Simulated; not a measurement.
Start of a relaxation of MgI2 on Bi2Se3 (MgI2 octahedral (1T); layers strained to one cell):

```yaml
crystal:
  lattice:
    - [4.12556, 0.00000, 0.00000]
    - [-2.06278, 3.57284, 0.00000]
    - [0.00000, 0.00000, 31.90000]
  atoms:
    - { symbol: Se, position: [0.33333, 0.66667, 0.28213] }
    - { symbol: Bi, position: [0.66667, 0.33333, 0.33542] }
    - { symbol: Se, position: [0.00000, 0.00000, 0.39812] }
    - { symbol: Bi, position: [0.33333, 0.66667, 0.46082] }
    - { symbol: Se, position: [0.66667, 0.33333, 0.51411] }
    - { symbol: I, position: [0.66667, 0.33333, 0.61129] }
    - { symbol: Mg, position: [0.00000, 0.00000, 0.66458] }
    - { symbol: I, position: [0.33333, 0.66667, 0.71787] }
```

Level of theory: PBE+D3(BJ) (plane waves to 420 eV, PAW). Scalar-relativistic, without spin–orbit coupling. Its k-point mesh 9×9×1, Fermi–Dirac width 0.01 eV. A dipole correction is on.

Held fixed: the whole cell; free forces relaxed under 0.012 eV/Å.

Task: What does it relax into, and how much energy is released?

Result: The energy falls by 0.337 eV, and the end has space group P3m1, which the start had and the run cannot lower; the largest move of an atom within the cell is 0.388 Å (Se5).

```yaml
crystal:
  lattice:
    - [4.12556, 0.00000, 0.00000]
    - [-2.06278, 3.57284, 0.00000]
    - [0.00000, 0.00000, 31.90000]
  atoms:
    - { symbol: Se, position: [0.33333, 0.66667, 0.28168] }
    - { symbol: Bi, position: [0.66667, 0.33333, 0.33119] }
    - { symbol: Se, position: [0.00000, 0.00000, 0.39182] }
    - { symbol: Bi, position: [0.33333, 0.66667, 0.45246] }
    - { symbol: Se, position: [0.66667, 0.33333, 0.50194] }
    - { symbol: I, position: [0.66667, 0.33333, 0.62237] }
    - { symbol: Mg, position: [0.00000, 0.00000, 0.67505] }
    - { symbol: I, position: [0.33333, 0.66667, 0.72780] }
```
